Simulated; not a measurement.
```
CsHgF3
1.0
    4.57146     0.00000     0.00000
    0.00000     4.57146     0.00000
    0.00000     0.00000     4.57146
Cs Hg F
1 1 3
Direct
  0.00000   0.00000   0.00000
  0.50000   0.50000   0.50000
  0.00000   0.50000   0.50000
  0.50000   0.00000   0.50000
  0.50000   0.50000   0.00000
```

The cell is a database entry relaxed within its symmetry; it need not be the phase found at ambient conditions. Spin-orbit coupling is not included.

Problem. Is this relaxed cell dynamically stable according to harmonic phonons (finite displacements on a 4×4×4 mesh, PBEsol functional, plane-wave PAW, k mesh 4×4×4)? If not, where is the strongest instability?

Solution. No. The softest mode is 101i cm⁻¹ at q = (0.000, -0.500, -0.500) in fractions of the reciprocal vectors of this cell, and 10 of the 64 wave vectors of the mesh carry a mode beyond 15i cm⁻¹.
